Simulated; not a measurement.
**How far PBE-D3(BJ) and r2SCAN+rVV10 part for GaSe, biaxial strain +4.59 %, plane normal [001], relaxed out of plane**

The reference is GaSe in the beta-GaS type structure (space group P6_3/mmc, No. 194; a = 3.7690 Å, c = 15.9597 Å; layered, stacked along the Cartesian z axis). Axes: x lies along a and z along c of the hexagonal cell.

(Cell as relaxed with PBE-D3(BJ).)

Levels (PAW): PBE-D3(BJ) (420 eV, spin-orbit coupling left out); r2SCAN+rVV10 (500 eV, no spin-orbit coupling).

Each level relaxes its own structure.

| base | PBE-D3(BJ) | r2SCAN+rVV10 |
|---|---|---|
| volume per atom | 24.54 Å³ | 24.58 Å³ |
| lattice parameter a | 7.122 bohr | 7.093 bohr |
| band gap | 0.87 eV | 1.47 eV |

One thing is altered: biaxial strain +4.59 %, plane normal [001], relaxed out of plane (Cartesian); in-plane vectors clamped, the third vector and the atoms free.

```tsv
quantity	PBE-D3(BJ)	r2SCAN+rVV10
band gap	zero	___
pressure (mean of the normal stresses, compression positive)	-2.7 GPa	___
shortest interatomic distance	4.638 bohr	___
```

### Question
What does r2SCAN+rVV10 give?

### Answer

- band gap, r2SCAN+rVV10: 0.43 eV
- pressure (mean of the normal stresses, compression positive), r2SCAN+rVV10: -3.2 GPa
- shortest interatomic distance, r2SCAN+rVV10: 4.609 bohr

They disagree on the band gap; PBE-D3(BJ)'s pressure lies 0.42 GPa above r2SCAN+rVV10's; PBE-D3(BJ)'s shortest interatomic distance lies 0.029 bohr above r2SCAN+rVV10's (0.6 %). Neither level is exact; r2SCAN+rVV10 is the comparison here, not a measurement.

No phonon test of stability was made. All final runs are without spin polarisation. Gaps under 0.05 eV, about the width of the smearing, are given as zero. The zero or small gap of GaSe under biaxial strain +4.59 %, plane normal [001], relaxed out of plane can change with the level of theory.
